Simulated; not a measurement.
Start of a relaxation of zinc blende ZnTe, (110) cell, strained to Ge (held in plane at the lattice of Ge) (the substrate's cell is 0.3 % off cubic on its mesh, so the two in-plane strains differ):

```
CELL_PARAMETERS angstrom
      4.07765     0.00000     0.00000
      0.00000     5.75065     0.00000
      0.00000     0.00000     4.58310
ATOMIC_POSITIONS crystal
  Zn 0.00000 0.00000 0.00000
  Te 0.50000 0.25000 0.00000
  Zn 0.50000 0.50000 0.50000
  Te 0.00000 0.75000 0.50000
```

Method: PBE (plane waves to 420 eV, PAW). No spin–orbit coupling. Its k-point mesh 8×6×7, Fermi–Dirac width 0.01 eV.

Held fixed: cell quantities a, b, angles; free forces relaxed under 0.01 eV/Å.

Task: What does it relax into, and how much energy is released?

Result: The energy falls by 0.123 eV, and the end has space group Imm2, which the start had and the run cannot lower.

```
CELL_PARAMETERS angstrom
      4.07765     0.00000     0.00000
      0.00000     5.75065     0.00000
      0.00000     0.00000     4.62613
ATOMIC_POSITIONS crystal
  Zn 0.00000 0.98706 0.00000
  Te 0.50000 0.26294 0.00000
  Zn 0.50000 0.48706 0.50000
  Te 0.00000 0.76294 0.50000
```
